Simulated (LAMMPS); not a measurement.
Molecular dynamics of Cu (fcc) with 90 % of Cu sites Ta, 2048 atoms, at 2170 K and 0 GPa, heated as the crystal.

All values are model results, not measurements: classical MD, pair style eam/alloy, file CuTa.eam.alloy; code LAMMPS.

Task: Estimate the state found, the mean frequency of the velocity spectrum, the most common Ta-Ta-Ta angle, the coordination number of Cu by Ta for this model.

Result: state found: solid that has left the starting structure; no diffusion seen in 30 ps; mean frequency of the velocity spectrum: 3.4 THz; most common Ta-Ta-Ta angle: in the 3° bin centred on 55.5° (mean of all 96°); coordination number of Cu by Ta: 12.8 (counted to 3.98 Å).

Caution: the random arrangement on this lattice is imposed, and need not be a phase that exists in equilibrium.
